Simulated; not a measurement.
## Ge (diamond): a set of computed energy differences

Computed with an electronic-structure code (plane waves, PAW), the program's default PAW set, cutoff 420 eV, 500 eV for r2SCAN. The structures are at rest with PBE, within the held lattices; other levels are single points on them. Neutral cells; Fermi-Dirac smearing of at most 0.10 eV in the solids, energies taken to zero width. The lattices are those relaxed with PBE, so at other levels the solids can be strained, which adds to the spread. Larger cells are relaxed from a start prepared with the learned potential CHGNet till forces fall under 0.03 eV/Å, which some starts already meet. A dispersion term (D3(BJ), or D4 for r2SCAN) was computed beside these levels and is taken off wherever the name lacks it. The PAW files were made for PBE and serve at the other functionals too. Space groups of crystals are read within 0.01 Å. No zero-point or thermal terms. Cells are local rest points, mostly with their start's symmetry. No correction for cell size. For some rows: mesh and cell size may move defect energies by 0.1 eV or more. For some rows a cell is symmetric and got no random move, so less symmetric positions weren't tried.

V_X is an empty X site, X_Y an X atom on a Y site, X_i an atom off the sites; brackets name the cell and the reservoirs that each value is measured against. For a vacancy, "amid" names the neighbours that its site has in the perfect crystal, some of which may be replaced or missing in a cluster.

### Configurations in cells of Ge (diamond) (eV)

Each row is the first configuration less the second in one cell.

```
system                                                                                                   PBE  r2SCAN
-----------------------------------------------------------------------------------------------------  -----  ------
Ge:H_i + Si_Ge (H_i amid 1 Si and 1 Ge; 1.6 Å apart) less Ge:H_i + Si_Ge (H_i amid 1 Si; 1.6 Å apart)  -0.18   -0.30
```

r2SCAN differs from PBE by -0.12.

### Defect reactions in Ge (diamond) (eV)

Each row is products less reactants, the perfect crystal making up the balance.

| system | PBE | r2SCAN |
|---|---|---|
| [V_Ge] and 4 × [P_Ge] → [4 P_Ge + V_Ge; V_Ge amid 4 Ge; 2.4 Å apart] | -1.47 | -2.46 |
| [P_Ge] and [V_Ge] → [P_Ge + V_Ge; V_Ge amid 4 Ge; 2.4 Å apart] | -0.45 | -0.73 |
| 2 × [Ga_Ge] → [2 Ga_Ge; 2.5 Å apart] | 0.24 | 0.32 |
| [Si_Ge] → [H_i + Si_Ge; H_i amid 1 Si; 1.6 Å apart]; H2 (gas) | 1.20 | 1.35 |

With PBE the lowest row is [V_Ge] and 4 × [P_Ge] → [4 P_Ge + V_Ge; V_Ge amid 4 Ge; 2.4 Å apart] (-1.47) and the highest [Si_Ge] → [H_i + Si_Ge; H_i amid 1 Si; 1.6 Å apart]; H2 (gas) (1.20). r2SCAN differs from PBE by -0.26 on average (median -0.10, four rows), most for [V_Ge] and 4 × [P_Ge] → [4 P_Ge + V_Ge; V_Ge amid 4 Ge; 2.4 Å apart] (-0.99), and keeps the order of all rows that lie clearly apart.

### Uncharged defects in Ge (diamond) (eV)

Each row is a formation energy against the perfect crystal and the reservoirs in brackets; V_X is an empty X site, X_Y an X atom on a Y site, X_i an atom off the sites.

```json
[
 {"system": "Cu_Ge (54 sites; Cu (fcc))", "PBE": "0.97", "r2SCAN": "1.33"},
 {"system": "4 H_i + V_Ge (216 sites; V_Ge amid 4 Ge; H_i amid 1 Ge; H_i amid 1 Ge; 1.2 Å apart; H2 (gas))", "PBE": "1.28", "r2SCAN": "1.10"},
 {"system": "6 V_Ge (216 sites; V_Ge amid 4 Ge; 2.5 Å apart)", "PBE": "6.19", "r2SCAN": "8.75"}
]
```

With PBE the lowest row is Cu_Ge (54 sites; Cu (fcc)) (0.97) and the highest 6 V_Ge (216 sites; V_Ge amid 4 Ge; 2.5 Å apart) (6.19). r2SCAN differs from PBE by 0.91 on average (median 0.36, three rows), most for 6 V_Ge (216 sites; V_Ge amid 4 Ge; 2.5 Å apart) (2.56), and turns the order of one pair of rows.

The program is an electronic-structure code.
